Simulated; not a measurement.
Consider Li$_{3}$N (space group P6/mmm, No. 191; a = 3.634 Å, c = 3.865 Å).

(Cell as relaxed with PBE.)

Levels (PAW): PBE (420 eV, no SOC); r2SCAN (500 eV, without spin-orbit coupling).

Each level relaxes its own structure.

```tsv
quantity	PBE	r2SCAN
volume per atom	11.05 Å³	10.88 Å³
lattice parameter a	3.634 Å	3.610 Å
lattice parameter c	3.865 Å	3.856 Å
band gap	1.06 eV	1.48 eV
gap character	indirect, A → Γ	indirect, A → Γ
electron mass	0.31 mₑ	0.32 mₑ along c, 0.35 mₑ across
```

PBE's volume per atom lies 0.17 Å³ above r2SCAN's (1.6 %); PBE's lattice parameter a lies 0.0246 Å above r2SCAN's (0.7 %); PBE's lattice parameter c lies 0.009 Å above r2SCAN's (0.2 %); PBE's band gap lies 0.42 eV below r2SCAN's; the two agree on the gap character. Neither level is exact; r2SCAN is the comparison here, not a measurement.

Effective masses come from finite differences of ±0.01 Å⁻¹. No phonon test of stability was made.
